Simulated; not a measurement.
The parent structure is NbN in the rock salt structure (space group Fm-3m, No. 225; a = 4.422 Å; relaxed with 0.1 eV smearing). Axes: x, y, z lie along the cube axes.

Structures relaxed with DFT with PBE, PAW potentials and a 420 eV plane-wave cutoff, without spin-orbit coupling.

Base:

Simulated powder pattern, Mo Kα, λ = 0.71073 Å (kinematic, ideal powder, no thermal factors, no anomalous dispersion; the 10 strongest lines at most, above 2 %, up to 2θ = 40°):

```tsv
2θ (°)	I/Imax (%)	hkl
16.00	100	(111)
18.50	89	(200)
26.28	62	(220)
30.92	49	(311)
32.33	21	(222)
37.50	9.7	(400)
```

After one change:

Simulated powder pattern, Mo Kα, λ = 0.71073 Å (kinematic, ideal powder, no thermal factors, no anomalous dispersion; the 14 strongest lines at most, above 2 %, up to 2θ = 40°):

| 2θ (°) | I/Imax (%) |
|---|---|
| 16.03 | 100 |
| 18.50 | 59 |
| 18.59 | 29 |
| 26.28 | 21 |
| 26.34 | 41 |
| 30.93 | 33 |
| 31.04 | 16 |
| 32.38 | 21 |
| 37.50 | 6.5 |
| 37.69 | 3.2 |

Problem. Which change produced these results?
(A) isotropic strain −3.01 %
(B) uniaxial strain ε_xx = −0.49 %
(C) biaxial strain −2.39 %, plane normal [001]
(D) uniaxial strain ε_zz = +3.30 %

Solution. B, uniaxial strain ε_xx = −0.49 %. Its volume per atom is 10.76 Å³ against 10.81 Å³, and its space group is I4/mmm (No. 139).

Relaxations can't break the symmetry they start with, and stability was not tested.
